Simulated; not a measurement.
Consider a (001) superlattice of 4 unit cells of PbZrO3 and 4 of BaHfO3 (both in the cubic perovskite type), in-plane lattice that of KTaO3; the cell holds Pb4O24Zr4Ba4Hf4 (PbZrO3 held in this type, which need not be the stable form; untilted, as the cell's symmetry holds it, where a distortion can lie lower; relaxed into a polar state, P4mm, so no longer cubic).

Methods: PBE (plane waves to 420 eV, PAW); HSE06 (plane waves to 420 eV, PAW). Geometries and values that name no level are of the first. Spin–orbit coupling is left out; with elements this heavy it can move edges by tenths of an eV. Its k-point mesh 6×6×1, Fermi–Dirac width 0.01 eV. HSE06 ran on meshes of its own (4×4×1); its edges and gaps are taken over the mesh and over extra points off it, mostly where PBE has its edges.

**Question.** Predict its period and gap.

**Answer.** The period comes out as 37.42 Å and the in-plane lattice vector is 4.025 Å, a mean c/a of 1.16. Cations and oxygens shift apart along the normal, and the polar stack is longer than the strained bulk cells below would add up to, as those were held non-polar; free to turn polar, they could lengthen too. The strain of bulk PbZrO3 held on this lattice, in plane and along the normal is -3.86 %, then +2.66 % and the strain of bulk BaHfO3 held on this lattice, in plane and along the normal is -4.32 %, then +2.53 %. The PBE gap of the superlattice over the mesh and listed points off it is 1.87 eV, the band offsets is not given, since the middle of a layer isn't like its bulk (the averaged potential bends, or planes rumple or pair) and the HSE06 gap of the superlattice over the mesh and listed points off it comes out as 3.04 eV.
